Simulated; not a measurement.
**Mg2Si under load (space group R-3m): band-edge transport data**

Input:

```
Mg2Si
1.0
    0.04436     3.20420     3.20420
    3.20420     0.04436     3.20420
    3.20420     3.20420     0.04436
Mg Si
2 1
Cartesian
  1.61077   1.61077   1.61077
  4.84198   4.84198   4.84198
  0.00000   0.00000   0.00000
```

Computed with r2SCAN with spin-orbit coupling, rigid bands (plane waves, PAW). Condition of this run: uniaxial stress along [111] of -2 GPa (compression positive) (the target of the relaxation). Cell: cell and atoms relaxed with r2SCAN, then loaded as said.

* **band gap**: 0.39 eV
* **electron conductivity mass (300 K, dilute)**: 0.27 mₑ
* **hole conductivity mass (300 K, dilute)**: 0.40 mₑ
* **effective density of states N_c (300 K)**: 1.4e19 cm⁻³
* **effective density of states N_v (300 K)**: 2.7e19 cm⁻³
* **density-of-states mass, electrons**: 0.67 mₑ
* **density-of-states mass, holes**: 1.04 mₑ
* **Seebeck coefficient, n-type 1e19 cm⁻³, 300 K**: -254 μV/K
* **Seebeck coefficient, p-type 1e19 cm⁻³, 300 K**: 335 μV/K
* **best p-type power factor at 300 K for τ = 10 fs (best axis; densities from 1e16 to 1e21 cm⁻³ tried, whether or not they can be reached)**: 19.2 μW/(cm·K²) at 3e20 cm⁻³

Rigid bands; masses and Seebeck coefficients take one relaxation time τ for all states and one kind of carrier; polarons and phonon drag are left out.
